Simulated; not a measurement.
A geometry from early in the relaxation of the (0001) surface of hcp Os, top plane shifted to the other hollow (bottom of the slab: a bare face, its two planes held).

```yaml
crystal:
  lattice:
    - [2.75423, 0.00000, 0.00000]
    - [-1.37712, 2.38523, 0.00000]
    - [0.00000, 0.00000, 27.50000]
  atoms:
    - { symbol: Os, position: [0.66667, 0.33333, 0.29334] }
    - { symbol: Os, position: [0.33333, 0.66667, 0.37237] }
    - { symbol: Os, position: [0.66667, 0.33333, 0.45140] }
    - { symbol: Os, position: [0.33333, 0.66667, 0.53042] }
    - { symbol: Os, position: [0.66667, 0.33333, 0.60945] }
    - { symbol: Os, position: [0.00000, 0.00000, 0.70666] }
```

Model: 6-atom slab, 11.4 Å thick at the start, 16x16x1 mesh, Fermi-Dirac 0.1 eV, dipole correction, one frame; start symmetry kept, larger cells not searched; no spin, no spin-orbit, no U.

Which of the free atoms feel forces over three tenths of the largest with PBE, and what are they? Held atoms (counted from 1): 1, 2.



| atom | Fx (eV/Å) | Fy | Fz |
|---|---|---|---|
| Os6 | 0.00 | 0.00 | -2.12 |
| Os5 | 0.00 | 0.00 | 1.24 |
| Os4 | 0.00 | 0.00 | 0.96 |
